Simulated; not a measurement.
Se on the S site in monolayer 1H MoS2. All values below come from PBE, PAW (plane waves to 420 eV).

Input:

Input:
```yaml
crystal:
  lattice:
    - [12.738611623, 0.0, 0.0]
    - [-6.3693058115, 11.0319612744, 0.0]
    - [0.0, 0.0, 20.0]
  atoms:
    - { symbol: Mo, position: [0.0876585513, 0.1697227948, 0.4982725318] }
    - { symbol: Se, position: [0.1689311843, 0.0887460405, 0.5780523492] }
    - { symbol: S, position: [0.1699512758, 0.0879536022, 0.4233215326] }
    - { symbol: Mo, position: [0.0834513515, 0.4163218091, 0.4996365614] }
    - { symbol: S, position: [0.1658109218, 0.3373326498, 0.5772256638] }
    - { symbol: S, position: [0.1663116666, 0.3331647318, 0.4214604808] }
    - { symbol: Mo, position: [0.0841283014, 0.6671488335, 0.5000854567] }
    - { symbol: S, position: [0.1673678237, 0.583928992, 0.5783033772] }
    - { symbol: S, position: [0.1670010662, 0.5831742244, 0.4222195575] }
    - { symbol: Mo, position: [0.0859049645, 0.9149005662, 0.5017914262] }
    - { symbol: S, position: [0.1646482372, 0.8306277083, 0.5807020763] }
    - { symbol: S, position: [0.1667183692, 0.8333946804, 0.4214170742] }
    - { symbol: Mo, position: [0.3334530497, 0.1674614083, 0.4970374746] }
    - { symbol: S, position: [0.4173506205, 0.0815869614, 0.5754719877] }
    - { symbol: S, position: [0.4166668802, 0.0838648079, 0.4221621636] }
    - { symbol: Mo, position: [0.3290097881, 0.4165856142, 0.5012474525] }
    - { symbol: S, position: [0.4170666222, 0.3377327684, 0.5794748971] }
    - { symbol: S, position: [0.4174166854, 0.3335084492, 0.4217425519] }
    - { symbol: Mo, position: [0.3326977014, 0.6667911358, 0.4999851563] }
    - { symbol: S, position: [0.4168153543, 0.5829288707, 0.5778138154] }
    - { symbol: S, position: [0.4167818901, 0.5827445121, 0.4216954716] }
    - { symbol: Mo, position: [0.337183814, 0.9195744681, 0.4979758188] }
    - { symbol: S, position: [0.4167768713, 0.8333627898, 0.5776888231] }
    - { symbol: S, position: [0.4169358409, 0.8336286738, 0.4222778756] }
    - { symbol: Mo, position: [0.5832225305, 0.1671222031, 0.5003047365] }
    - { symbol: S, position: [0.6672197866, 0.0840762181, 0.5782799792] }
    - { symbol: S, position: [0.6669442139, 0.0841156628, 0.4217605351] }
    - { symbol: Mo, position: [0.5831354652, 0.415915038, 0.500133259] }
    - { symbol: S, position: [0.6668705304, 0.3334087166, 0.5776990034] }
    - { symbol: S, position: [0.6672717911, 0.3332110034, 0.4217319746] }
    - { symbol: Mo, position: [0.5838968869, 0.6669690314, 0.500325107] }
    - { symbol: S, position: [0.6668606124, 0.5839600687, 0.577856556] }
    - { symbol: S, position: [0.666395049, 0.5825332639, 0.4218331218] }
    - { symbol: Mo, position: [0.5834534661, 0.9172484053, 0.5002961603] }
    - { symbol: S, position: [0.6668182043, 0.8327827272, 0.5783250652] }
    - { symbol: S, position: [0.6660818049, 0.8326015794, 0.4220074693] }
    - { symbol: Mo, position: [0.8334127279, 0.1660482668, 0.5001577277] }
    - { symbol: S, position: [0.9177727226, 0.0833623743, 0.5810526883] }
    - { symbol: S, position: [0.9163109976, 0.0835969461, 0.4221570572] }
    - { symbol: Mo, position: [0.8339547185, 0.4168583573, 0.4997184512] }
    - { symbol: S, position: [0.9163170327, 0.3337927101, 0.5781805779] }
    - { symbol: S, position: [0.9168973611, 0.3339903506, 0.4216062283] }
    - { symbol: Mo, position: [0.8329954844, 0.6662487146, 0.5003776402] }
    - { symbol: S, position: [0.9163864093, 0.5838154077, 0.5779876329] }
    - { symbol: S, position: [0.916570114, 0.5825883067, 0.421917831] }
    - { symbol: Mo, position: [0.8334757766, 0.9210541431, 0.5011983397] }
    - { symbol: S, position: [0.9158329776, 0.8313249228, 0.5809202423] }
    - { symbol: S, position: [0.9171282899, 0.8333332722, 0.4215249472] }
basis:
  ecutwfc: 420
  ecutrho_ratio: 4
  xc_grid: 2
kpoints:
  mp_grid: { grid: [3, 3, 1] }
hamiltonian:
  xc: pbe
  dispersion: none
  pseudopotentials: { kind: paw }
scf:
  n_extra_bands: 17
  occupations: { method: fermi_dirac, width: 0.01 }
relax:
  f_tol: 0.02
  max_steps: 90
checkpoint:
  write: qp0m0.run
  write_every: 1000
output:
  forces: true
```

Program output, shortened and rounded:

```
Relaxation: its limit of steps is 90 (relax.max_steps)
WARN dft: RAYON_NUM_THREADS=8 ignored (pool sized by the plan → 8); use --threads N
Pseudopotentials: kind: paw
Pseudopotential: Mo, paw, valence charge 14
Pseudopotential: Se, paw, valence charge 16
Pseudopotential: S, paw, valence charge 6
Functional definition: PBE
Crystal: 48 atoms, lattice volume = 2810.637 Å³
Basis set: ecut = 420 eV, 55003 PW (Γ), exchange–correlation on 180×180×270 points (8 copies of the dense FFT grid, shifted against one another)
Bands: 230, of which v1, the nominal top of the filled ones, is band 213 counted from 1 (212 counted from 0)
Symmetry: 1 space group operations
Space group: P1 (ITA 1), of the structure as read, at distance tolerance 1.4e-4 Å
k-points: 5 of 9 (time reversal used)
Initial density: superposition of atomic densities (neutral atoms: chi_scale 0, normalization atom), corrected by the library's trained network
Initial wavefunctions: pseudopotential atomic-orbital guess
Eigensolver: davidson
Functional: x = pbe(κ = 0.804, μ = 0.219515), c = pbe(β = 0.066725)
SCF iter   1: F=—  HF=-112770.944794 eV  |F-HF|=—  |Δ(HF+E_count)|=         —  Δρ=3.05e-3  dr2=1.01e-1  ethr=1.77e-3  ⟨swp⟩=7.8  Hψ=5120  notcnv=0
all-band conjugate gradients solve this SCF's bands
preconditioner: auto → Resta (q_TF=auto, 1.992 Å⁻¹)
SCF iter   2: F=—  HF=-112771.024721 eV  |F-HF|=—  |Δ(HF+E_count)|=   7.99e-2  Δρ=1.76e-3  dr2=5.20e-2  ethr=2.38e-5  ⟨swp⟩=3.0  Hψ=2474  notcnv=0  defer=33
SCF iter   3: F=—  HF=-112771.068676 eV  |F-HF|=—  |Δ(HF+E_count)|=   4.40e-2  Δρ=1.26e-3  dr2=9.94e-2  ethr=1.22e-5  ⟨swp⟩=6.6  Hψ=2178  notcnv=0  defer=34
SCF iter   4: F=—  HF=-112771.070039 eV  |F-HF|=—  |Δ(HF+E_count)|=   1.36e-3  Δρ=3.36e-4  dr2=7.99e-3  ethr=1.22e-5  ⟨swp⟩=6.6  Hψ=1821  notcnv=0  defer=35
SCF iter   5: F=—  HF=-112771.068016 eV  |F-HF|=—  |Δ(HF+E_count)|=   2.02e-3  Δρ=8.42e-5  dr2=2.91e-4  ethr=1.88e-6  ⟨swp⟩=2.0  Hψ=1796  notcnv=0  defer=33
SCF iter   6: F=—  HF=-112771.068060 eV  |F-HF|=—  |Δ(HF+E_count)|=   4.41e-5  Δρ=5.27e-5  dr2=2.05e-4  ethr=6.83e-8  ⟨swp⟩=2.2  Hψ=1909  notcnv=0  defer=33
SCF iter   7: F=—  HF=-112771.068072 eV  |F-HF|=—  |Δ(HF+E_count)|=   1.11e-5  Δρ=4.39e-5  dr2=1.71e-4  ethr=4.82e-8  ⟨swp⟩=2.0  Hψ=1667  notcnv=0  defer=33
SCF iter   8: F=-112771.068052 eV  HF=-112771.068055 eV  |F-HF|=3.32e-6  |Δ(HF+E_count)|=   1.64e-5  Δρ=1.29e-5  dr2=7.15e-6  ethr=2.35e-9  ⟨swp⟩=3.2  Hψ=4509  notcnv=0
SCF 1 converged in 8 iterations: F = -112771.068052 eV  dr2 = 7.15e-6
relax step   1: F+E_penalty+E_count = -112771.06805182 eV  Δ(F+E_penalty+E_count) = +0.000e0 eV  max|allowed force component| = 2.640e0 eV/Å  Δτ_max = 0.0000 Å  (8 SCF iters, dr2 threshold 1.00e-5 eV, accepted)
relax step   2: F+E_penalty+E_count = -112771.68533230 eV  Δ(F+E_penalty+E_count) = -6.173e-1 eV  max|allowed force component| = 5.530e-1 eV/Å  Δτ_max = 0.1994 Å  (7 SCF iters, dr2 threshold 1.00e-4 eV, accepted)
relax step   3: F+E_penalty+E_count = -112771.76305131 eV  Δ(F+E_penalty+E_count) = -7.772e-2 eV  max|allowed force component| = 6.737e-2 eV/Å  Δτ_max = 0.0446 Å  (7 SCF iters, dr2 threshold 1.91e-5 eV, accepted)
relax step   4: F+E_penalty+E_count = -112771.76358194 eV  Δ(F+E_penalty+E_count) = -5.306e-4 eV  max|allowed force component| = 2.457e-3 eV/Å  Δτ_max = 0.0055 Å  (7 SCF iters, accepted)
SCF converged after 7 iterations
Free energy (F): -112771.763582 eV
Harris-Foulkes:  -112771.763582 eV  (|F-HF|=6.32e-9)
Internal energy: -112771.763582 eV  (E = F + TS)
E sigma→0 (E₀):  -112771.763582 eV
Fermi energy:    -0.119983 eV
--- Per-component energies (eV) ---
  E_band       = -7620.417706
  E_kinetic    = 10492.099226
  E_local      = -267734.673968  (includes V_loc(G=0)·N_el)
  E_nonlocal   = 2561.438745
  E_hartree    = 127885.507636
  E_xc         = -6056.490540
  E_vxc        = -6481.357513  (∫ρ·V_xc dr)
  E_paw        = -71734.915827  (= ΣΔE_a)
  E_vpaw       = -2228.954835  (= ΣTr[D̂ρ^β])
  E_aug_tail   = 0.000075  (compensation charges beyond the density's cutoff)
  E_ewald      = 91815.271072
  E_smearing   = -0.000000  (= −TS)
  E_closure    = 0.000000  (closes the sum)
  Σ components = -112771.763582   (vs F -112771.763582, Δ=0.00e0)
  [band-id]    e_kinetic+e_local+e_nonlocal+2·e_hartree+e_vxc+e_vpaw+e_augmentation_tail = -7620.432999   (vs E_band -7620.417706, Δ=-1.53e-2)
--- Forces (eV/Å), atoms counted from 1 ---
  atom   1  Mo    -0.00210910     0.00141850     0.00204628
  atom   2  Se    -0.00031853    -0.00048691     0.00229148
  atom   3  S      0.00063396     0.00004737    -0.00245795
  atom   4  Mo     0.00096958     0.00003227    -0.00017788
  atom   5  S     -0.00151284     0.00048480    -0.00066941
  atom   6  S      0.00077305    -0.00016782    -0.00049678
  atom   7  Mo    -0.00060135    -0.00090115     0.00097721
  atom   8  S      0.00020796    -0.00002166     0.00017293
  atom   9  S      0.00092494     0.00022123     0.00055117
  atom  10  Mo     0.00081850    -0.00243786     0.00105703
  atom  11  S     -0.00014509    -0.00120764    -0.00041831
  atom  12  S      0.00000360     0.00203945    -0.00045740
  atom  13  Mo     0.00171181     0.00162579     0.00142727
  atom  14  S      0.00138448     0.00016981    -0.00062762
  atom  15  S     -0.00059908    -0.00013319    -0.00048025
  atom  16  Mo    -0.00084049    -0.00066942     0.00059362
  atom  17  S      0.00107230     0.00056061    -0.00158719
  atom  18  S     -0.00059457    -0.00118931    -0.00073822
  atom  19  Mo    -0.00098029     0.00073140    -0.00098353
  atom  20  S     -0.00003863     0.00004044    -0.00050128
  atom  21  S     -0.00063621    -0.00029850     0.00015626
  atom  22  Mo     0.00035572    -0.00081469    -0.00044624
  atom  23  S     -0.00004667    -0.00027466     0.00070299
  atom  24  S     -0.00014233    -0.00027309    -0.00002749
  atom  25  Mo     0.00074086     0.00024618    -0.00007599
  atom  26  S      0.00018763     0.00021617     0.00026006
  atom  27  S     -0.00114807     0.00008936    -0.00029300
  atom  28  Mo    -0.00100292     0.00119281     0.00170366
  atom  29  S      0.00090178    -0.00038622    -0.00024388
  atom  30  S     -0.00057919    -0.00109416     0.00011837
  atom  31  Mo     0.00111762     0.00034317     0.00068733
  atom  32  S      0.00014143    -0.00014928    -0.00082076
  atom  33  S     -0.00041827     0.00005535    -0.00072221
  atom  34  Mo    -0.00046394    -0.00046147    -0.00050234
  atom  35  S      0.00046071    -0.00002835    -0.00042226
  atom  36  S     -0.00065918    -0.00028368    -0.00045041
  atom  37  Mo     0.00086921    -0.00058626     0.00080967
  atom  38  S     -0.00207389    -0.00010893    -0.00068255
  atom  39  S      0.00070082     0.00073585    -0.00129866
  atom  40  Mo     0.00143408     0.00071877     0.00009683
  atom  41  S     -0.00093029     0.00025350     0.00015498
  atom  42  S     -0.00011020     0.00036426     0.00028868
  atom  43  Mo    -0.00067581    -0.00165444     0.00146784
  atom  44  S      0.00014251    -0.00059620     0.00014438
  atom  45  S      0.00084436     0.00018907    -0.00004703
  atom  46  Mo    -0.00100474     0.00138983     0.00226975
  atom  47  S     -0.00004921    -0.00028102    -0.00157122
  atom  48  S      0.00128592     0.00133584    -0.00081859
  max |Σ_I F_I| component: 4.07e-5 eV/Å
--- Band table ---
  band table: none
--- Relaxed structure (4 steps of the walk, 4 accepted, 0 SCFs on fresh bases) ---
  F+E_penalty+E_count = -112771.76358194 eV   max|allowed force component| = 2.457e-3 eV/Å
  atoms:
    - { symbol: Mo, position: [0.082767, 0.168017, 0.500796] }
    - { symbol: Se, position: [0.166979, 0.083816, 0.587403] }
    - { symbol: S, position: [0.166961, 0.083803, 0.424219] }
    - { symbol: Mo, position: [0.083620, 0.417421, 0.499629] }
    - { symbol: S, position: [0.167118, 0.335385, 0.578234] }
    - { symbol: S, position: [0.166932, 0.333517, 0.421952] }
    - { symbol: Mo, position: [0.083626, 0.666852, 0.499626] }
    - { symbol: S, position: [0.167041, 0.583846, 0.577757] }
    - { symbol: S, position: [0.167064, 0.583856, 0.421389] }
    - { symbol: Mo, position: [0.082753, 0.915389, 0.500801] }
    - { symbol: S, position: [0.167108, 0.832375, 0.578236] }
    - { symbol: S, position: [0.166924, 0.834057, 0.421952] }
    - { symbol: Mo, position: [0.335386, 0.168018, 0.500794] }
    - { symbol: S, position: [0.418401, 0.083679, 0.578236] }
    - { symbol: S, position: [0.416715, 0.083846, 0.421949] }
    - { symbol: Mo, position: [0.333771, 0.417397, 0.500019] }
    - { symbol: S, position: [0.418406, 0.335380, 0.578237] }
    - { symbol: S, position: [0.416723, 0.333524, 0.421950] }
    - { symbol: Mo, position: [0.333682, 0.667159, 0.499611] }
    - { symbol: S, position: [0.417195, 0.584261, 0.577885] }
    - { symbol: S, position: [0.416860, 0.583575, 0.421562] }
    - { symbol: Mo, position: [0.333759, 0.917025, 0.500022] }
    - { symbol: S, position: [0.417197, 0.833585, 0.577877] }
    - { symbol: S, position: [0.416857, 0.833935, 0.421568] }
    - { symbol: Mo, position: [0.583927, 0.167156, 0.499629] }
    - { symbol: S, position: [0.666932, 0.083739, 0.577761] }
    - { symbol: S, position: [0.666932, 0.083709, 0.421395] }
    - { symbol: Mo, position: [0.583932, 0.417417, 0.499627] }
    - { symbol: S, position: [0.667265, 0.333960, 0.577688] }
    - { symbol: S, position: [0.666921, 0.333785, 0.421397] }
    - { symbol: Mo, position: [0.583610, 0.667163, 0.499614] }
    - { symbol: S, position: [0.666931, 0.583842, 0.577762] }
    - { symbol: S, position: [0.666925, 0.583862, 0.421398] }
    - { symbol: Mo, position: [0.583623, 0.917103, 0.499615] }
    - { symbol: S, position: [0.666512, 0.833579, 0.577888] }
    - { symbol: S, position: [0.667221, 0.833931, 0.421571] }
    - { symbol: Mo, position: [0.833359, 0.167155, 0.499633] }
    - { symbol: S, position: [0.915416, 0.083676, 0.578240] }
    - { symbol: S, position: [0.917255, 0.083829, 0.421960] }
    - { symbol: Mo, position: [0.833629, 0.417137, 0.499496] }
    - { symbol: S, position: [0.916824, 0.333959, 0.577688] }
    - { symbol: S, position: [0.916994, 0.333772, 0.421400] }
    - { symbol: Mo, position: [0.833362, 0.666857, 0.499632] }
    - { symbol: S, position: [0.916823, 0.583510, 0.577685] }
    - { symbol: S, position: [0.916988, 0.583863, 0.421402] }
    - { symbol: Mo, position: [0.833391, 0.917006, 0.500028] }
    - { symbol: S, position: [0.915398, 0.832364, 0.578249] }
    - { symbol: S, position: [0.917249, 0.834056, 0.421955] }
```
